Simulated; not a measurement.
System: CrN₂ (Pnnm, No. 58; start mp-1080200). Method: PBEsol (plane waves, PAW).

Run with plane-wave cutoff 520 eV, 14×12×20 k mesh (along the axes of the cell as run), Fermi–Dirac smearing 0.05 eV, spin-polarised start, scalar-relativistic PAW data made under PBE.

Cell (relaxed with PBEsol):

Space group Pnnm (No. 58); a = 3.8545 Å, b = 4.7433 Å, c = 2.7389 Å, α = β = γ = 90.00°

```
atom  site  symmetry       x       y       z
----  ----  --------  ------  ------  ------
Cr      2a     ..2/m  0.0000  0.0000  0.0000
N       4g       ..m  0.1354  0.4103  0.0000
```

**Question.** What does this level give for the magnetic moment (largest site, within a sphere)?

**Answer.** 
magnetic moment (largest site, within a sphere): 1.80 μB

The run finds no gap.

Note: the magnetic order (ferromagnetic, both Cr moments parallel) was assumed, not searched for or taken from measurement.

Moments are spin moments.

The computed numbers hold no vibrational or temperature effects.

A start named mp-… is a Materials Project structure, which can be a computed phase never made.
